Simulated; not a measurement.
Starting geometry of a relaxation of a model of amorphous Si30N36C3, as a machine-learned potential (CHGNet) left it. It is a model cell: composition and starting density were chosen by hand, and all elements were melted together.

```yaml
crystal:
  lattice:
    - [9.16785, 0.00000, 0.00000]
    - [0.00000, 9.16785, 0.00000]
    - [0.00000, 0.00000, 9.16785]
  atoms:
    - { symbol: Si, position: [0.90723, 0.21976, 0.95604] }
    - { symbol: Si, position: [0.80906, 0.74170, 0.24086] }
    - { symbol: Si, position: [0.24536, 0.22418, 0.61502] }
    - { symbol: Si, position: [0.93489, 0.20337, 0.64322] }
    - { symbol: Si, position: [0.77159, 0.57922, 0.53861] }
    - { symbol: Si, position: [0.49514, 0.83854, 0.17134] }
    - { symbol: Si, position: [0.96378, 0.66017, 0.73134] }
    - { symbol: Si, position: [0.07278, 0.68127, 0.05182] }
    - { symbol: Si, position: [0.37562, 0.49473, 0.56013] }
    - { symbol: Si, position: [0.11282, 0.92125, 0.59036] }
    - { symbol: Si, position: [0.54481, 0.57585, 0.31754] }
    - { symbol: Si, position: [0.76309, 0.29527, 0.41166] }
    - { symbol: Si, position: [0.63587, 0.29879, 0.09728] }
    - { symbol: Si, position: [0.19643, 0.28701, 0.99877] }
    - { symbol: Si, position: [0.93863, 0.44406, 0.19604] }
    - { symbol: Si, position: [0.34151, 0.53388, 0.15477] }
    - { symbol: Si, position: [0.72214, 0.98896, 0.52909] }
    - { symbol: Si, position: [0.88283, 0.95816, 0.80284] }
    - { symbol: Si, position: [0.41168, 0.40350, 0.85541] }
    - { symbol: Si, position: [0.33976, 0.11626, 0.25807] }
    - { symbol: Si, position: [0.66958, 0.98543, 0.02768] }
    - { symbol: Si, position: [0.41687, 0.81852, 0.50586] }
    - { symbol: Si, position: [0.28381, 0.70499, 0.77937] }
    - { symbol: Si, position: [0.60295, 0.79072, 0.77553] }
    - { symbol: Si, position: [0.04405, 0.44227, 0.44613] }
    - { symbol: Si, position: [0.18827, 0.81227, 0.26658] }
    - { symbol: Si, position: [0.17803, 0.99408, 0.99398] }
    - { symbol: Si, position: [0.50064, 0.22412, 0.43392] }
    - { symbol: Si, position: [0.90696, 0.91688, 0.37238] }
    - { symbol: Si, position: [0.72272, 0.42149, 0.77281] }
    - { symbol: N, position: [0.42051, 0.80602, 0.86695] }
    - { symbol: N, position: [0.34124, 0.13625, 0.46533] }
    - { symbol: N, position: [0.37083, 0.89942, 0.30974] }
    - { symbol: N, position: [0.30706, 0.43444, 0.00773] }
    - { symbol: N, position: [0.57786, 0.86909, 0.59813] }
    - { symbol: N, position: [0.88503, 0.32282, 0.79209] }
    - { symbol: N, position: [0.27019, 0.82183, 0.62606] }
    - { symbol: N, position: [0.10108, 0.10715, 0.63044] }
    - { symbol: N, position: [0.22341, 0.13600, 0.11315] }
    - { symbol: N, position: [0.59651, 0.38799, 0.91582] }
    - { symbol: N, position: [0.43818, 0.42224, 0.27385] }
    - { symbol: N, position: [0.67934, 0.87037, 0.17858] }
    - { symbol: N, position: [0.66212, 0.13370, 0.42572] }
    - { symbol: N, position: [0.75454, 0.62429, 0.75397] }
    - { symbol: N, position: [0.09057, 0.87915, 0.40840] }
    - { symbol: N, position: [0.38855, 0.55425, 0.73950] }
    - { symbol: N, position: [0.11384, 0.85850, 0.10067] }
    - { symbol: N, position: [0.00282, 0.05606, 0.91735] }
    - { symbol: N, position: [0.76013, 0.36847, 0.22855] }
    - { symbol: N, position: [0.47686, 0.98359, 0.04292] }
    - { symbol: N, position: [0.90110, 0.62412, 0.11420] }
    - { symbol: N, position: [0.71271, 0.63547, 0.36913] }
    - { symbol: N, position: [0.48724, 0.65599, 0.14879] }
    - { symbol: N, position: [0.18943, 0.62782, 0.20714] }
    - { symbol: N, position: [0.01909, 0.33468, 0.05383] }
    - { symbol: N, position: [0.97984, 0.84113, 0.69803] }
    - { symbol: N, position: [0.29688, 0.25754, 0.80274] }
    - { symbol: N, position: [0.51466, 0.36650, 0.55316] }
    - { symbol: N, position: [0.74048, 0.15633, 0.02837] }
    - { symbol: N, position: [0.80390, 0.07307, 0.67482] }
    - { symbol: N, position: [0.93764, 0.28424, 0.47363] }
    - { symbol: N, position: [0.96222, 0.57353, 0.56338] }
    - { symbol: N, position: [0.42286, 0.64015, 0.45066] }
    - { symbol: N, position: [0.72551, 0.88497, 0.88105] }
    - { symbol: N, position: [0.21299, 0.39981, 0.53083] }
    - { symbol: N, position: [0.11120, 0.64559, 0.86317] }
    - { symbol: C, position: [0.48307, 0.27019, 0.23527] }
    - { symbol: C, position: [0.67232, 0.39954, 0.57114] }
    - { symbol: C, position: [0.37443, 0.93324, 0.94123] }
```

Calculation: PBE, scalar-relativistic without spin-orbit coupling (plane waves to 420 eV, PAW). Sampling: the zone centre alone; Fermi-Dirac width 0.02 eV; no spin polarisation. The cell may change its shape at fixed volume.

Bonds are counted up to Si-Si 2.60 Å, Si-N 2.08 Å, Si-C 2.19 Å, N-N 1.70 Å, N-C 1.76 Å, C-C 1.78 Å. Two cations that share two anions don't count as bonded, nor two that share one unless they lie closer than Si-Si 2.38 Å, Si-C 2.00 Å, C-C 1.63 Å.

Q: What does the relaxation do?

A: The energy falls by 61 meV/atom in 22 steps, and the largest force component goes from 1.51 to 0.026 eV/Å. Self-consistency was reached. Stress components of up to 3.4 GPa stay. Mean coordination at one set of cut-offs (metal atoms count anions alone where O, N, F or Cl are present): Si 3.97 to 3.93, N 3.06 to 3.00, C 3.67 to 4.00. A later run seeded with moments lost them.

Q: Which 6 atoms move most, and how (Å, apart from the cell's own change and a common shift)?

A: 
```
atom     dx     dy     dz
----  -----  -----  -----
Si30  -0.01  -0.61  -0.06
Si20   0.29   0.23  -0.45
C69    0.14  -0.24   0.51
Si29   0.08   0.26  -0.49
N44   -0.05   0.49  -0.21
N50    0.00   0.50   0.11
```
